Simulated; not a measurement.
Electronic density of states of amorphous In$_{9}$Ga$_{9}$Zn$_{9}$O$_{36}$Cu, density 5.95 g/cm³, on a 2×2×2 Γ-centred mesh with a Gaussian width of 0.1 eV; energies count from the Fermi level. Cell and mesh are small, so fine structure isn't converged. These are PBE, scalar-relativistic without spin-orbit coupling (plane waves to 420 eV, PAW) values and carry that method's errors. Sampling: a 2×2×2 Γ-centred mesh; Fermi-Dirac width 0.02 eV; collinear spin, started from a total moment of 1 μB (the moments died out). The levels at the Fermi energy are partly filled. A closed spacing in one fast-quenched cell at PBE doesn't show the material to be a metal.

Preparation: random packing, a CHGNet melt and quench, and a DFT relaxation. O atoms were pushed apart under 1.9 Å during the dynamics, to hinder bonds among them. The hot cell started wider than the set density and was brought back towards it in steps. It is the lowest in DFT energy of 2 quenches. It is a model cell: composition and starting density were chosen by hand, and all elements were melted together. No dispersion term was used. Its density started from a set value of 5.95 and ended at 5.95 g/cm³. The simulated quench (nominally 260 K/ps over its main leg) is rapid and tends to freeze in more defects than a deposited or slowly cooled glass has. Values belong to this one cell and scatter from quench to quench. The volume was held where the preparation left it, at a PBE pressure of 0.8 GPa. Stress components on the final sampling reach 1.5 GPa. On a 2×2×2 Γ-centred mesh force components of up to 0.56 eV/Å stay, since the relaxation ran on the zone centre alone.

```tsv
E - EF (eV)	states/(eV atom)
-12.00	0.00
-11.90	0.00
-11.80	0.00
-11.70	0.00
-11.60	0.00
-11.50	0.00
-11.40	0.00
-11.30	0.00
-11.20	0.00
-11.10	0.00
-11.00	0.00
-10.90	0.00
-10.80	0.00
-10.70	0.00
-10.60	0.00
-10.50	0.00
-10.40	0.00
-10.30	0.00
-10.20	0.00
-10.10	0.00
-10.00	0.00
-9.90	0.00
-9.80	0.00
-9.70	0.00
-9.60	0.00
-9.50	0.00
-9.40	0.00
-9.30	0.00
-9.20	0.00
-9.10	0.00
-9.00	0.00
-8.90	0.00
-8.80	0.05
-8.70	0.16
-8.60	0.16
-8.50	0.17
-8.40	0.18
-8.30	0.27
-8.20	0.31
-8.10	0.37
-8.00	0.38
-7.90	0.41
-7.80	0.57
-7.70	0.71
-7.60	0.74
-7.50	0.83
-7.40	0.96
-7.30	1.07
-7.20	1.11
-7.10	1.20
-7.00	1.26
-6.90	1.31
-6.80	1.37
-6.70	1.34
-6.60	1.28
-6.50	1.07
-6.40	0.81
-6.30	0.72
-6.20	0.71
-6.10	0.61
-6.00	0.59
-5.90	0.62
-5.80	0.63
-5.70	0.61
-5.60	0.60
-5.50	0.59
-5.40	0.57
-5.30	0.56
-5.20	0.58
-5.10	0.67
-5.00	0.63
-4.90	0.59
-4.80	0.66
-4.70	0.67
-4.60	0.69
-4.50	0.70
-4.40	0.71
-4.30	0.75
-4.20	0.72
-4.10	0.77
-4.00	0.81
-3.90	0.81
-3.80	0.91
-3.70	0.91
-3.60	0.80
-3.50	0.78
-3.40	0.86
-3.30	0.91
-3.20	0.90
-3.10	0.90
-3.00	0.85
-2.90	0.83
-2.80	0.88
-2.70	0.89
-2.60	0.75
-2.50	0.63
-2.40	0.52
-2.30	0.39
-2.20	0.30
-2.10	0.11
-2.00	0.01
-1.90	0.00
-1.80	0.00
-1.70	0.00
-1.60	0.02
-1.50	0.09
-1.40	0.23
-1.30	0.24
-1.20	0.22
-1.10	0.28
-1.00	0.17
-0.90	0.03
-0.80	0.00
-0.70	0.01
-0.60	0.03
-0.50	0.07
-0.40	0.11
-0.30	0.08
-0.20	0.05
-0.10	0.05
0.00	0.07
0.10	0.06
0.20	0.02
0.30	0.04
0.40	0.06
0.50	0.07
0.60	0.09
0.70	0.08
0.80	0.07
0.90	0.09
1.00	0.07
1.10	0.04
1.20	0.05
1.30	0.06
1.40	0.10
1.50	0.12
1.60	0.09
1.70	0.11
1.80	0.16
1.90	0.24
2.00	0.22
2.10	0.21
2.20	0.22
2.30	0.20
2.40	0.19
2.50	0.19
2.60	0.19
2.70	0.24
2.80	0.28
2.90	0.25
3.00	0.23
3.10	0.27
3.20	0.26
3.30	0.24
3.40	0.29
3.50	0.35
3.60	0.34
3.70	0.33
3.80	0.32
3.90	0.33
4.00	0.33
4.10	0.33
4.20	0.32
4.30	0.35
4.40	0.33
4.50	0.26
4.60	0.29
4.70	0.32
4.80	0.33
4.90	0.30
5.00	0.27
5.10	0.30
5.20	0.31
5.30	0.27
5.40	0.30
5.50	0.30
5.60	0.32
5.70	0.33
5.80	0.34
5.90	0.35
6.00	0.40
6.10	0.37
6.20	0.35
```
